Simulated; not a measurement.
We consider antifluorite Rb₂S, described by revPBE (PAW).

Numerical settings: plane-wave cutoff 520 eV, 8×8×8 k mesh, Fermi–Dirac smearing 0.01 eV, scalar-relativistic PAW data made under PBE.

The volume scan:

```csv
V (Å³/atom),E − E_lowest (meV/atom),P (GPa)
39.818,7.16,0.954
40.665,3.06,0.601
41.512,0.74,0.284
42.359,0.00,0.000
43.207,0.68,-0.255
44.054,2.65,-0.483
44.901,5.76,-0.689
```

### Question
Estimate the bulk modulus from the pressures at 41.512 and 43.207 Å³/atom, and compare it with a fit to all energies.

### Answer
B = −V dP/dV. Between V = 41.512 and 43.207 Å³/atom, dP/dV = (-0.255 − (0.284))/(43.207 − 41.512) = -0.318 GPa per Å³/atom; at the midpoint 42.359 Å³/atom this gives B ≈ 13.5 GPa. The third-order Birch–Murnaghan fit gives V0 = 42.361 Å³/atom, B0 = 13.4 GPa, B′ = 4.4, which lies within 1 % of that estimate.

Note: the cell is over a tenth larger than the published one: the level's own overestimate first of all, though another phase or state, or a fault of the published cell, is possible.

Static lattice: no zero-point or thermal effects.

The program is a code for electronic structure.
